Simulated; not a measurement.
**Au: Au vacancy, symmetric start**

The parent structure is an 8-atom supercell of Au in the fcc (Cu type) structure (space group Fm-3m, No. 225; a = 4.124 Å) at its relaxed geometry.

Now apply this change: a neutral Au vacancy, symmetric start, atoms relaxed at fixed cell.

The values are results of r2SCAN, PAW, 500 eV (no SOC), earlier PAW set, not measurements. Γ-centred 7×7×7 mesh, Fermi–Dirac width 0.05 eV.

The pressure goes from zero to -6.2 GPa and the largest displacement of a host atom from its site in the perfect cell amounts to 0.00 Å. The mean distance from the defect site to its nearest host atoms is still 2.92 Å.

Final structure:

```
CELL_PARAMETERS angstrom
      0.00000     4.12402     4.12402
      4.12402     0.00000     4.12402
      4.12402     4.12402     0.00000
ATOMIC_POSITIONS crystal
  Au 0.00000 0.00000 0.50000
  Au 0.00000 0.50000 0.00000
  Au 0.00000 0.50000 0.50000
  Au 0.50000 0.00000 0.00000
  Au 0.50000 0.00000 0.50000
  Au 0.50000 0.50000 0.00000
  Au 0.50000 0.50000 0.50000
```

The cell is small, so the values are those of an ordered compound at a high defect concentration; dilute-limit values will differ. Every remaining atom lies midway between two periodic images of the vacancy, so symmetry makes the forces vanish and no atom can move: the zero displacement comes from the cell and the symmetric start, and doesn't show that gold fails to relax around a vacancy. The structure may be a saddle. The defect cell is not spin-polarised.
